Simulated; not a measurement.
```yaml
crystal:
  lattice:
    - [4.39963, 0.00000, 0.00000]
    - [0.00000, 4.39963, 0.00000]
    - [0.00000, 0.00000, 55.72219]
  atoms:
    - { symbol: Ga, position: [0.00000, 0.00000, 0.99930] }
    - { symbol: Sb, position: [0.50000, 0.00000, 0.02710] }
    - { symbol: Ga, position: [0.50000, 0.50000, 0.05481] }
    - { symbol: Sb, position: [0.00000, 0.50000, 0.08266] }
    - { symbol: Ga, position: [0.00000, 0.00000, 0.11047] }
    - { symbol: Sb, position: [0.50000, 0.00000, 0.13832] }
    - { symbol: Ga, position: [0.50000, 0.50000, 0.16615] }
    - { symbol: Sb, position: [0.00000, 0.50000, 0.19401] }
    - { symbol: Ga, position: [0.00000, 0.00000, 0.22185] }
    - { symbol: Sb, position: [0.50000, 0.00000, 0.24970] }
    - { symbol: Ga, position: [0.50000, 0.50000, 0.27754] }
    - { symbol: Sb, position: [0.00000, 0.50000, 0.30538] }
    - { symbol: Ga, position: [0.00000, 0.00000, 0.33321] }
    - { symbol: Sb, position: [0.50000, 0.00000, 0.36105] }
    - { symbol: Ga, position: [0.50000, 0.50000, 0.38887] }
    - { symbol: Sb, position: [0.00000, 0.50000, 0.41669] }
    - { symbol: Ga, position: [0.00000, 0.00000, 0.44451] }
    - { symbol: Sb, position: [0.50000, 0.00000, 0.47231] }
    - { symbol: Ga, position: [0.50000, 0.50000, 0.50013] }
    - { symbol: Sb, position: [0.00000, 0.50000, 0.52792] }
    - { symbol: Ga, position: [0.00000, 0.00000, 0.55573] }
    - { symbol: Sb, position: [0.50000, 0.00000, 0.58351] }
    - { symbol: Ga, position: [0.50000, 0.50000, 0.61132] }
    - { symbol: Sb, position: [0.00000, 0.50000, 0.63909] }
    - { symbol: Ga, position: [0.00000, 0.00000, 0.66692] }
    - { symbol: Sb, position: [0.50000, 0.00000, 0.69468] }
    - { symbol: Ga, position: [0.50000, 0.50000, 0.72259] }
    - { symbol: Sb, position: [0.00000, 0.50000, 0.75012] }
    - { symbol: In, position: [0.00000, 0.00000, 0.78203] }
    - { symbol: As, position: [0.50000, 0.00000, 0.80956] }
    - { symbol: In, position: [0.50000, 0.50000, 0.83725] }
    - { symbol: As, position: [0.00000, 0.50000, 0.86476] }
    - { symbol: In, position: [0.00000, 0.00000, 0.89237] }
    - { symbol: As, position: [0.50000, 0.00000, 0.91991] }
    - { symbol: In, position: [0.50000, 0.50000, 0.94748] }
    - { symbol: As, position: [0.00000, 0.50000, 0.97534] }
```

Calculation: PBE (plane waves to 420 eV, PAW). No spin–orbit coupling; with elements this heavy it can move edges by tenths of an eV. Its k-point mesh 7×7×1, Fermi–Dirac width 0.01 eV.

Problem. This cell holds two materials in layers. Name them, and give its gap.

Solution. A (001) superlattice of 14 double layers of GaSb and 4 of InAs (both in the zinc blende type), in-plane lattice that of GaSb; the cell holds Ga14Sb14In4As4; its two interfaces are unlike.
strain of bulk InAs held on this lattice, in plane and along the normal: +0.57 %, then -0.71 %
PBE gap of the superlattice over the mesh and listed points off it: under 0.05 eV. PBE also leaves bulk GaSb and the strained bulk InAs with practically no gap, though both are semiconductors in reality, so this value says little about the real superlattice's gap.
